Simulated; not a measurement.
# Point defect Mg on the Al site + 1 H in metastable zinc-blende AlN

These are PBE, PAW (plane waves to 420 eV) values and carry that method's errors. The supercell holds 64 host sites (2×2×2 repeats of the unit cell), with a 2×2×2 shifted k-point sampling for the final energies. Sites at the start: the Al site; H at the bond centre. In the neutral cell H relaxed off the Mg–N axis and ended bonded to N (1.04 Å), 1.85 Å from Mg. Charged cells carry a point-charge image correction with potential alignment at far atoms. Dielectric constants: PBE linear response of the host. Host gap at this level: 3.31 eV. A cell of this size leaves errors of a few tenths of an eV. The semilocal functional narrows the gap, so deep levels can fall outside it. Spin–orbit coupling is left out. Each state is the lowest found from its start.

Formation energies E_f are given with the Fermi level at the valence-band maximum. Chemical conditions: Al-rich (Δμ(Al) = 0.00 eV, Δμ(H) = -0.003 eV, Δμ(Mg) = -0.035 eV, bounded by AlH3 (R-3c), Mg17Al12 (I-43m); only phases computed here count, gases as isolated molecules at 0 K). Reference phases: Al: fcc Al, H: H2 molecule in a box, Mg: hcp Mg.

```
charge         moment (μB)  largest move off a lattice site (Å)  image correction with alignment (eV)  E_f, Al-rich (eV)
------  ------------------  -----------------------------------  ------------------------------------  -----------------
+1*                    1.0                                 0.24                                     –                  –
0       not spin-polarised                                 0.26                                  0.00               2.51
```

* At this level the carrier isn't localised at the defect: at charge +1 holes occupy the valence band. Such a state is shallow or no state of the defect, and this cell gives it no level.

Not the lowest form: the same atoms on another site or from another start ended lower, by about 0.2 eV at charge 0. The formation energy above is that of this configuration alone.

Flagged in the runs: a strain field that reaches the edge of the cell.
